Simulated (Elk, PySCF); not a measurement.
An Elk input for a self-consistent single point of Ge (P-1, 2 atoms in the cell) (DFT, PBE, all-electron FP-LAPW, Elk's shipped species files, default APW+lo basis):

```
tasks
  0

xctype
  20

rmtscf
  0.91

swidth
  0.000367493

maxscl
  100

avec
    0.0000000000    5.3877339032    5.3877339032
    5.3877339032    0.0000000000    5.3877339032
    5.3877339032    5.3877339032    0.0000000000

atoms
  1
  'Ge.in'
  2
  -0.0092910000  0.0086500000  -0.0130440000    0.0 0.0 0.0
  0.2592910000  0.2413500000  0.2630440000    0.0 0.0 0.0

ngridk
  5 5 5
```

**Question.** Write the same calculation as an input for PySCF.

**Answer.** This is the input that was run; spellings and numerical settings could be chosen otherwise.

```python
import numpy as np
from pyscf.pbc import gto, scf, dft

cell = gto.Cell()
cell.build(
    a=np.array([[0, 5.3877339, 5.3877339],
              [5.3877339, 0, 5.3877339],
              [5.3877339, 5.3877339, 0]]),
    atom='''
Ge       0.990709        0.00865       0.986956
Ge       0.259291        0.24135       0.263044
''',
    fractional=True,
    unit='Bohr',
    basis='gth-dzvp-molopt-sr',
    pseudo='gth-pbe',
    ke_cutoff=80,
    precision=1e-06,
    max_memory=2000,
    verbose=4,
)

kpts = cell.make_kpts([5, 5, 5])
kmf = dft.KRKS(cell, kpts).multigrid_numint()
kmf.xc = 'pbe'
kmf.conv_tol = 1e-09
kmf.max_cycle = 60
kmf.diis_start_cycle = 5
kmf.damp = 0.7
kmf = scf.addons.smearing_(kmf, sigma=0.000367493, method='fermi')
kmf.kernel()

res = dict(e_tot=kmf.e_tot, converged=kmf.converged, nao=cell.nao, mesh=cell.mesh, nelectron=cell.nelectron)
res.update(e_free=kmf.e_free, e_zero=kmf.e_zero)
np.savez('results.npz', **res)
eps, occ = np.array(kmf.mo_energy), np.array(kmf.mo_occ)
nk = len(kmf.kpts)
res.update(mo_energy=eps, mo_occ=occ)
print('electrons per cell = %.6f' % (occ.sum() / nk))
full = 1.0
print('highest filled level = %.6f Ha, lowest empty level = %.6f Ha' % (eps[occ > full].max(), eps[occ <= full].min()))
np.savez('results.npz', **res)
```

Basis settings and potentials, where a program has them, do not carry over. This input uses DFT PBE, Gaussian basis gth-dzvp-molopt-sr, GTH pseudopotentials gth-pbe, FFT density fitting with multigrid.

The starting cell has typed, rounded lattice constants, without a prior relaxation at this level. Its lattice was rescaled by a random factor within 2.5 % of one. For this run, on top of that: atoms moved at random.
